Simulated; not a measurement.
Cell of TiSe2 on TaSe2 (TaSe2 trigonal-prismatic (1H); TiSe2 octahedral (1T); facing atoms over hollows or bridges; layers strained to one cell), atoms relaxed in a fixed cell:

```yaml
crystal:
  lattice:
    - [3.43743, 0.00000, 0.00000]
    - [-1.71871, 2.97690, 0.00000]
    - [0.00000, 0.00000, 27.56000]
  atoms:
    - { symbol: Se, position: [0.66667, 0.33333, 0.33120] }
    - { symbol: Ta, position: [0.33333, 0.66667, 0.39243] }
    - { symbol: Se, position: [0.66667, 0.33333, 0.45291] }
    - { symbol: Se, position: [0.00000, 0.00000, 0.55539] }
    - { symbol: Ti, position: [0.33333, 0.66667, 0.61225] }
    - { symbol: Se, position: [0.66667, 0.33333, 0.66997] }
```

Calculation: PBE+D3(BJ) (plane waves to 420 eV, PAW). Scalar-relativistic, without spin–orbit coupling; the runs are not spin-polarised. Its k-point mesh 15×15×1, Fermi–Dirac width 0.05 eV. A dipole correction is on.

**Question.** Give the plane-averaged electrostatic potential energy of an electron along the normal (the smooth PAW potential), about its mean over the cell, from 5 Å under the lowest atom to 5 Å over the highest.

**Answer.** (z (Å), V (eV)): (4.163, 4.08); (4.450, 4.08); (4.593, 4.08); (4.880, 4.08); (5.024, 4.08); (5.311, 4.08); (5.455, 4.08); (5.742, 4.07); (5.885, 4.07); (6.172, 4.07); (6.316, 4.07); (6.603, 4.05); (6.746, 4.04); (7.034, 3.99); (7.177, 3.94); (7.464, 3.74); (7.608, 3.56); (7.895, 2.85); (8.038, 2.18); (8.325, -0.70); (8.469, -2.39); (8.756, -4.26); (8.900, -4.69); (9.187, -5.21); (9.330, -5.44); (9.617, -5.99); (9.761, -6.25); (10.048, -7.16); (10.191, -8.65); (10.479, -13.28); (10.622, -15.25); (10.909, -16.10); (11.053, -14.77); (11.340, -10.29); (11.483, -8.32); (11.770, -6.77); (11.914, -6.44); (12.201, -5.79); (12.345, -5.52); (12.632, -5.04); (12.775, -4.71); (13.062, -3.34); (13.206, -1.95); (13.493, 1.24); (13.636, 2.03); (13.924, 2.48); (14.067, 2.27); (14.354, 0.71); (14.498, -0.94); (14.785, -3.79); (14.928, -4.48); (15.215, -5.22); (15.359, -5.48); (15.646, -6.01); (15.790, -6.28); (16.077, -6.74); (16.220, -7.14); (16.507, -9.08); (16.651, -9.96); (16.938, -10.45); (17.081, -9.97); (17.369, -7.92); (17.512, -6.90); (17.799, -6.20); (17.943, -6.07); (18.230, -5.62); (18.373, -5.38); (18.660, -4.85); (18.804, -4.45); (19.091, -2.79); (19.235, -1.20); (19.522, 1.87); (19.665, 2.62); (19.952, 3.40); (20.096, 3.60); (20.383, 3.81); (20.526, 3.86); (20.814, 3.92); (20.957, 3.93); (21.244, 3.95); (21.388, 3.95); (21.675, 3.96); (21.818, 3.96); (22.105, 3.96); (22.249, 3.96); (22.536, 3.96); (22.680, 3.96); (22.967, 3.96); (23.110, 3.96); (23.397, 3.96)
